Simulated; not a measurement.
# Hypothetical R-3m KTlS2 under a change: biaxial strain +4.27 %, plane normal [001], relaxed out of plane

The parent structure is KTlS2 (space group R-3m, No. 166; a = 3.984 Å, c = 21.707 Å (hexagonal axes); a hypothetical phase, not in the database extracts checked). Axes: x lies along a and z along c of the hexagonal cell.

The change: biaxial strain +4.27 %, plane normal [001], relaxed out of plane (Cartesian); in-plane vectors clamped, the third vector and the atoms free.

Method: PBEsol (plane waves to 420 eV, PAW, no spin-orbit coupling). Γ-centred 10×10×10 mesh, Fermi–Dirac width 0.05 eV.

- Volume per atom = 26.12 Å³ (base 24.86 Å³)
- Energy relative to the base (free energy F) = +22 meV/atom
- Pressure (mean of the normal stresses, compression positive) = -2.08 GPa (base 0.00 GPa)
- Band gap = 0.62 eV (base 0.89 eV)
- Gap character = indirect, F–Γ (58 % along) → Γ (base indirect, T → Γ)
- Width of the top valence band = 0.22 eV (base 0.50 eV)
- Electron mass = 0.17 mₑ out of plane, 0.14 mₑ in plane (at Γ) (base 0.22 mₑ along c, 0.16 mₑ across (at Γ))
- Valley order (the lowest conduction-band minima on the path, energy above the VBM, named in the base's zone) = Γ 0.62 eV; F (1/2, 0, 1/2) 1.21 eV; L (1/2, 0, 0) 1.63 eV
- Out-of-plane strain = -3.37 %
- Ratio −ε⊥/ε∥ = 0.79
- Mean in-plane stress (compression positive) = -3.1 GPa

Final structure (turned so that z lies along the plane normal):

```
KTlS2
1.0
    4.15396     0.00000     0.00000
    2.07698     3.59744     0.00000
    2.07698    -1.19915     6.99212
Tl K S
1 1 2
Direct
  0.00000   0.00000   0.00000
  0.00000   0.50000   0.50000
  0.46729   0.26636   0.79907
  0.53271   0.73364   0.20093
```

Spin-orbit coupling, missing from the scalar runs, can matter with Tl. Masses are band curvatures over ±0.01 Å⁻¹ around the edge. Whether these cells are dynamically stable was not tested.

The program is a first-principles code.
